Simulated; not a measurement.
## Defect calculation: Y on the Si site in beta Si3N4

Computed with PBE, PAW (plane waves to 420 eV). A 1×1×3 supercell of 84 sites was used; the energies come from a 2×2×2 shifted sampling of its zone. Site at the start: the Si(1,4-fold) site. Energies of charged states are corrected for periodic images (point charge plus alignment at distant sites). Dielectric constants: PBE linear response of the host. Host gap at this level: 4.25 eV. These values are not converged in cell size to better than tenths of an eV. PBE underestimates the host's gap, which shifts levels and can delocalise carriers. Spin–orbit coupling is left out. Each state is the lowest found from its start.

Formation energies E_f are given with the Fermi level at the valence-band maximum. Chemical conditions: N-rich (Δμ(Si) = -2.47 eV, Δμ(Y) = -3.40 eV, bounded by YN (Fm-3m); only phases computed here count, gases as isolated molecules at 0 K); Si-rich (Δμ(Si) = 0.00 eV, Δμ(Y) = -1.54 eV, bounded by YN (Fm-3m); only phases computed here count, gases as isolated molecules at 0 K). Reference phases: Si: silicon, Y: hcp Y.

```
charge         moment (μB)  largest move off a lattice site (Å)  image correction with alignment (eV)  E_f, N-rich (eV)  E_f, Si-rich (eV)
------  ------------------  -----------------------------------  ------------------------------------  ----------------  -----------------
+1†     not spin-polarised                                 0.56                                  0.29                 –                  –
0                      1.0                                 0.52                                  0.00              4.66               5.28
−1      not spin-polarised                                 0.47                                  0.01              4.80               5.42
```

† Not settled in this cell, so no level is given: charge +1: a level filled in part, level within 0.1 eV of a band edge or past it.

Transition levels above the valence-band maximum: ε(0/−1) = 0.13 eV. With a charge missing or unsettled, these needn't be thermodynamic levels.

Flagged in the runs: a doubtful potential alignment, a host whose relaxation on this sampling wasn't shown to rest, a strain field that reaches the edge of the cell.

All states together cost around 90 core-minutes (rough).
